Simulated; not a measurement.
Antifluorite Rb2S

Level of theory: r²SCAN-D4 (PAW).

Settings: plane-wave cutoff 500 eV, 10×10×10 k mesh, gaussian smearing 0.02 eV, scalar-relativistic PAW data made under PBE.

Cell: relaxed at this level.

```yaml
equilibrium_volume_per_atom: 38.71 Å³/atom
equilibrium_lattice_constant_a: 7.745 Å
band_gap: 2.38 eV (on the SCF k mesh)
```

Spin–orbit coupling is not included.

Static lattice: no zero-point or thermal effects.

Computing time: roughly 23 core-seconds.
